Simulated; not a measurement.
Adsorption energy and surface dipole of H on the 1x1 (100) surface of monoclinic ZrO2 (cut with top plane 2 O), one in a 1x1 cell, started at the site 'top O', worked from the runs' numbers; total energies count from the potentials' own zero.

Host crystal: monoclinic ZrO2, with a band gap (PBE, scalar-relativistic without spin-orbit coupling).

The numbers are results of PBE (plane waves to 420 eV, PAW), not measurements.

Slab: 25 atoms, 9.4 Å thick at the start under the adsorbate (thin: gaps and levels are the slab's own); k 4x4x1, smearing 0.01 eV, dipole-corrected; 12 atoms held, the rest relaxed; no symmetry held; spin-polarised, no spin-orbit, no U, no dispersion correction. The starting moment vanished. It is one chosen start, not shown to be the lowest state of the adsorbate.

```
quantity                                                            value
----------------------------------------------------------  -------------
slab with the adsorbate                                     -42602.482 eV
clean slab, same cell and mesh                              -42587.328 eV
reference, ½ H2(g)                                             -15.872 eV
area of the cell                                                 28.19 Å²
change of the step from the bottom to the top vacuum level      -1.578 eV
```

Question: What is the adsorption energy against this reference?

Answer: E(slab + adsorbate) − E(slab) − E(reference) = 0.72 eV, so in this state the adsorbate is less stable than in the reference, at a coverage of 3.55 a nm².

Question: What dipole does adsorption add to the slab along the outward normal (Helmholtz relation, ε₀ = 0.005526 e/(V·Å))?

Answer: p = −ε₀·A·ΔV = 0.246 e·Å = 1.18 D; its positive end points to the vacuum, which lowers the vacuum level.
